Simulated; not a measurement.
Base system: InP in the zinc blende structure (space group F-43m, No. 216; a = 5.907 Å).

Now apply this change: As replaces 50.0 % of the P, ordered in a cell of 8 atoms (starting symmetry Cm) and fully relaxed.

The other end (x = 1) is InAs in the zinc blende structure (space group F-43m, No. 216): 28.50 Å³/atom, gap 0.08 eV.

Levels (PAW): r2SCAN (500 eV, spin-orbit coupling left out); HSE06 (420 eV, spin-orbit coupling left out).

The geometry is relaxed with r2SCAN.

| Item | Result |
|---|---|
| r2SCAN band gap | 0.52 eV |

**Question.** Predict the band gap from HSE06.

**Answer.** The band gap rises by 0.29 eV (0.52 eV → 0.81 eV).

Single points use the geometry relaxed with r2SCAN. These are small ordered cells, not random alloys; other orderings at the same x differ. Stability against distortions was not tested. The zero or small gap of InAs can change with the level of theory.
